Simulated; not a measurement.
A computed series for TiS3: element substitutions

Start from TiS₃ (space group P2_1/m, No. 11; a = 4.9031 Å, b = 3.3727 Å, c = 8.6816 Å, α = γ = 90.00°, β = 97.21°; layered, stacked along the Cartesian z axis).

Each row replaces one element on all its sites; cell and atoms are relaxed.

Levels (PAW): PBE-D3(BJ) (420 eV, without spin-orbit coupling); HSE06 (420 eV, spin-orbit coupling left out).

Band gaps by level, all at the geometries relaxed with PBE-D3(BJ):

```
case     PBE-D3(BJ)    HSE06
-------  ----------  -------
base        0.23 eV  1.11 eV
Ti → Hf     1.03 eV  1.91 eV
Ti → Zr     1.03 eV  1.89 eV
```

Single points use the geometry relaxed with PBE-D3(BJ). HSE06 gaps are upper bounds (no full band path). Spin-orbit coupling, missing from the scalar runs, can matter with Hf. Stability against distortions was not tested. For HfS3 and ZrS3 in this form, whether it has been made was not checked. The final runs are not spin-polarised. The zero or small gap of TiS3 can change with the level of theory.
